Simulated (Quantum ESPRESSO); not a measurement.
Habitual settings against a tight run: a (001) slab of Ru (cut from a double-hcp parent, space group no. 194, not Ru's own hcp phase; 4 atoms in the cell)

Self-consistent single point.

```
CELL_PARAMETERS angstrom
      2.68608     0.00000     0.00000
     -1.34304     2.32621     0.00000
      0.00000     0.00000    16.48190
ATOMIC_POSITIONS crystal
  Ru 0.98176 0.02188 0.69361
  Ru 0.02470 0.99462 0.43402
  Ru 0.32473 0.67450 0.30602
  Ru 0.66881 0.30900 0.56633
```

Level of theory: PBE, SSSP 1.1.2 efficiency (PBE) pseudopotentials (plane waves; Quantum ESPRESSO 7.5).

Base settings: ecutwfc = 60 Ry; occupations = smearing; smearing = gaussian; degauss = 0.019992 Ry; potentials = {Ru: Ru_ONCV_PBE-1.0.oncvpsp.upf}; K_POINTS = automatic 10 10 1 0 0 0; conv_thr = 1e-10 Ry; mixing_beta = 0.3.

Tight run (finer mesh or higher cutoff; not a proven limit): ecutwfc: 60 Ry → 84 Ry; conv_thr: 1e-10 Ry → 7.3e-11 Ry; K_POINTS: automatic 10 10 1 0 0 0 → automatic 14 14 1 0 0 0. It gave Fermi level (on the code's own zero) 10.32 eV; pressure averaged over the cell with its vacuum 0.32 GPa; largest force (vector length) 0.823 eV/Å.

Quick runs, as changes from the base:
- A: the base itself
- B: ecutwfc: 60 Ry → 30 Ry; smearing: gaussian → fermi-dirac; degauss: 0.019992 Ry → 0.0099958 Ry; K_POINTS: automatic 10 10 1 0 0 0 → automatic 4 4 1 0 0 0
- C: ecutwfc: 60 Ry → 24 Ry; smearing: gaussian → marzari-vanderbilt; degauss: 0.019992 Ry → 0.0099958 Ry; conv_thr: 1e-10 Ry → 7.3e-06 Ry; pseudopotentials: {Ru: Ru_ONCV_PBE-1.0.oncvpsp.upf} → {Ru: ru_lda_v1.2.uspp.F.UPF}; K_POINTS: automatic 10 10 1 0 0 0 → automatic 1 1 1 0 0 0; ecutrho: default → 192 Ry [LDA (PZ)]
- E: ecutwfc: 60 Ry → 48 Ry; smearing: gaussian → methfessel-paxton; degauss: 0.019992 Ry → 0.0099958 Ry; K_POINTS: automatic 10 10 1 0 0 0 → automatic 6 6 1 0 0 0
- F: ecutwfc: 60 Ry → 42 Ry; smearing: gaussian → fermi-dirac; K_POINTS: automatic 10 10 1 0 0 0 → automatic 8 8 1 0 0 0

Energies are extrapolated to zero smearing width, which holds to low order in the width alone (under cold and Methfessel-Paxton smearing the free energy itself is taken).

Dashes: time of B, C, under 30 s; energy of C, another energy zero.

† marks runs with another functional, U, potentials or spin treatment: their distance from the tight run is not a convergence error alone.

The count of work is k-points × plane waves × bands × iterations; it is no time. Core times come from one kind of shared machine and are given to one figure; runs under 30 s give none.

The starting cell was generated: these elements placed on a structure prototype, without a prior relaxation; it need not be a known phase or ordering of this composition. The slab is cut from that crystal, and its faces are unrelaxed. Its atoms were displaced at random. Spin polarisation is off.

```tsv
run	energy less tight (meV/atom)	largest miss in a force vector (eV/Å)	count of work / tight	core time / tight (rough)
A	6.2	0.027	0.30	0.2
B	-0.7	0.420	0.022	–
C†	–	5.452	0.0019	–
E	2.3	0.351	0.083	0.07
F	-8.1	0.138	0.11	0.08
```

Among the runs at the tight run's level, the energy misses run from 0.7 to 8.1 meV/atom in size. The smallest, B's, comes with the largest force miss among them, so it is a cancellation and no sign of convergence.
